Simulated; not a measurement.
Start of a relaxation of (Ge)1/(ZnSe)7 zinc blende (110) superlattice on GaAs (the substrate's cell is 0.1 % off cubic on its mesh, so the two in-plane strains differ):

```
CELL_PARAMETERS angstrom
      4.06417     0.00000     0.00000
      0.00000     5.74176     0.00000
      0.00000     0.00000    16.22063
ATOMIC_POSITIONS crystal
  Ge 0.00000 0.00000 0.00000
  Ge 0.50000 0.25000 0.00000
  Zn 0.50000 0.50000 0.12528
  Se 0.00000 0.75000 0.12528
  Zn 0.00000 0.00000 0.25019
  Se 0.50000 0.25000 0.25019
  Zn 0.50000 0.50000 0.37509
  Se 0.00000 0.75000 0.37509
  Zn 0.00000 0.00000 0.50000
  Se 0.50000 0.25000 0.50000
  Zn 0.50000 0.50000 0.62491
  Se 0.00000 0.75000 0.62491
  Zn 0.00000 0.00000 0.74982
  Se 0.50000 0.25000 0.74982
  Zn 0.50000 0.50000 0.87472
  Se 0.00000 0.75000 0.87472
```

These are PBE (plane waves to 420 eV, PAW) values and carry that method's errors. No spin–orbit coupling. Its k-point mesh 8×6×2, Fermi–Dirac width 0.01 eV.

Held fixed: cell quantities a, b, angles; free forces relaxed under 0.02 eV/Å.

Task: What does it relax into, and how much energy is released?

Result: The energy falls by 0.128 eV, and the end has space group Pmm2, which the start had and the run cannot lower.

```
CELL_PARAMETERS angstrom
      4.06417     0.00000     0.00000
      0.00000     5.74176     0.00000
      0.00000     0.00000    16.31935
ATOMIC_POSITIONS crystal
  Ge 0.00000 0.00588 0.00000
  Ge 0.50000 0.24562 0.00000
  Zn 0.50000 0.48016 0.12329
  Se 0.00000 0.74645 0.12583
  Zn 0.00000 0.00692 0.25090
  Se 0.50000 0.25436 0.25351
  Zn 0.50000 0.50438 0.37670
  Se 0.00000 0.75379 0.37507
  Zn 0.00000 0.00348 0.50000
  Se 0.50000 0.25289 0.50000
  Zn 0.50000 0.50438 0.62330
  Se 0.00000 0.75379 0.62493
  Zn 0.00000 0.00692 0.74910
  Se 0.50000 0.25436 0.74649
  Zn 0.50000 0.48016 0.87671
  Se 0.00000 0.74645 0.87417
```
